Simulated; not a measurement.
Band offsets of ZnS less GaAs at a (110) junction, both in the zinc blende type on the lattice of GaAs, plain interfaces, from a 7/7 superlattice relaxed at PBE. Every level ran on that geometry; hybrids on coarser meshes.

Values marked by level come from PBE (plane waves to 420 eV, PAW); r2SCAN (plane waves to 500 eV, PAW); HSE06 (plane waves to 420 eV, PAW); HSE06 with spin-orbit coupling (plane waves to 420 eV, PAW). Geometries and values that name no level are of the first. Values not marked SOC have no spin–orbit coupling; PBE gaps are too small against experiment. Its k-point mesh 8×6×1, Fermi–Dirac width 0.01 eV. HSE06 ran on meshes of its own (5×4×5, 4×3×1, 4×3×4, 4×3×5); its edges and gaps are taken over the mesh and over extra points off it, mostly where PBE has its edges.

```tsv
level	valence offset (eV)	conduction offset (eV)	alignment
PBE	-1.00	+0.19	–
r2SCAN	-1.08	+0.14	–
HSE06 edges, PBE line-up	___	___	–
HSE06	___	___	–
HSE06+SOC	___	___	–
```

Question: Fill in the missing entries.

Answer: 
- HSE06 edges, PBE line-up, valence offset (eV): -1.31
- HSE06 edges, PBE line-up, conduction offset (eV): +0.19
- HSE06, valence offset (eV): -1.36
- HSE06, conduction offset (eV): +0.14
- HSE06+SOC, valence offset (eV): -1.47
- HSE06+SOC, conduction offset (eV): +0.13

Against the last row, PBE's valence offset differs by +0.47 eV and its conduction offset by +0.06 eV (PBE less that row).
